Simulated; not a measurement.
Start from BN in the zinc blende structure (space group F-43m, No. 216; a = 3.609 Å).

All numbers come from an electronic-structure code, r2SCAN, PAW, cutoff 500 eV, no SOC, earlier PAW set.

One change was made to it. Results:

The band gap changes from 4.99 eV to zero; the shortest interatomic distance increases by 0.135 Å to 1.698 Å.

Which of these changes matches the shifts?
A. B → Ga
B. N → O

B, N → O. For comparison, the shortest interatomic distance in the other runs: B → Be gives 1.713 Å; B → Ga gives 1.948 Å.

BeN was run ferromagnetic; other magnetic orders were not ruled out for it. No phonon test of stability was made. As relaxed here, BO and BeN are hypothetical phases, not in the database extracts checked. Spin-polarised in the final run: BeN; the other runs are not. An odd electron count without spin: BO. This is not the structure that GaN has at room temperature and ambient pressure.
